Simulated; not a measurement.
## A computed series for RuSi: thickness series

Take RuSi in the CsCl type structure (space group Pm-3m, No. 221; a cell from a computed database, its experimental status unchecked) as the base.

```
CELL_PARAMETERS angstrom
      2.90997     0.00000     0.00000
      0.00000     2.90997     0.00000
      0.00000     0.00000     2.90997
ATOMIC_POSITIONS crystal
  Si 0.50000 0.50000 0.50000
  Ru 0.00000 0.00000 0.00000
```

Cartesian axes are those of the cell as printed.

Free-standing slabs (2 atom(s) a layer) normal to [110] with 15 Å of vacuum; in-plane cell held at bulk.

All numbers come from PBEsol, PAW, 420 eV (spin-orbit coupling left out).

Notes on the quantities. excess energy per area of both faces: slab less bulk energy over the cell's area: twice a surface energy; uncertain by up to 0.2 J/m²; layer's space group: with vacuum.

```json
[
 {"change": "base", "excess energy per area of both faces": "–", "shortest interatomic distance": "2.520 Å", "thickness between the outermost nuclei": "–", "layer's space group": "–"},
 {"change": "1 layer", "excess energy per area of both faces": "–", "shortest interatomic distance": "2.520 Å", "thickness between the outermost nuclei": "–", "layer's space group": "Pmmm (No. 47)"},
 {"change": "2 layers", "excess energy per area of both faces": "4.24 J/m²", "shortest interatomic distance": "2.456 Å", "thickness between the outermost nuclei": "2.00 Å", "layer's space group": "Pmma (No. 51)"},
 {"change": "3 layers", "excess energy per area of both faces": "4.0 J/m²", "shortest interatomic distance": "2.443 Å", "thickness between the outermost nuclei": "4.16 Å", "layer's space group": "Pmmm (No. 47)"},
 {"change": "4 layers", "excess energy per area of both faces": "___", "shortest interatomic distance": "___", "thickness between the outermost nuclei": "6.22 Å", "layer's space group": "Pmma (No. 51)"},
 {"change": "5 layers", "excess energy per area of both faces": "3.8 J/m²", "shortest interatomic distance": "2.421 Å", "thickness between the outermost nuclei": "8.30 Å", "layer's space group": "Pmmm (No. 47)"},
 {"change": "6 layers", "excess energy per area of both faces": "3.8 J/m²", "shortest interatomic distance": "2.413 Å", "thickness between the outermost nuclei": "10.37 Å", "layer's space group": "Pmma (No. 51)"},
 {"change": "7 layers", "excess energy per area of both faces": "3.8 J/m²", "shortest interatomic distance": "2.411 Å", "thickness between the outermost nuclei": "12.44 Å", "layer's space group": "Pmmm (No. 47)"}
]
```

Q: Some entries are withheld; estimate them.

A: 
- 4 layers, excess energy per area of both faces: 3.9 J/m²
- 4 layers, shortest interatomic distance: 2.420 Å

The excess energy carries the mismatch between the slab's and the bulk's meshes. Stability against distortions was not tested. The final runs are not spin-polarised. The single layer has a high density of states at the Fermi level and may be magnetic at this level of theory; the bulk's density of states there is low.
